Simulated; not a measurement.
## A computed series for BeSe: response to strain

The parent structure is BeSe in the zinc blende structure (space group F-43m, No. 216; a = 5.1288 Å). Axes: x, y, z lie along the cube axes.

Strains are applied to the cell and any free atomic positions relax; under biaxial strain the out-of-plane vector relaxes too.

Calculations: PBEsol, without spin-orbit coupling, earlier PAW set.

Candidates:
(a) biaxial strain +2.65 %, plane normal [001], relaxed out of plane
(b) biaxial strain +4.20 %, plane normal [111], relaxed out of plane
(c) isotropic strain −1.99 %

Notes on the quantities. energy relative to the base: free energy F.

**Question.** Order them by energy relative to the base, highest first.

**Answer.** (b) biaxial strain +4.20 %, plane normal [111], relaxed out of plane (+32 meV/atom), (c) isotropic strain −1.99 % (+16 meV/atom), (a) biaxial strain +2.65 %, plane normal [001], relaxed out of plane (+9.8 meV/atom)

No phonon test of stability was made.
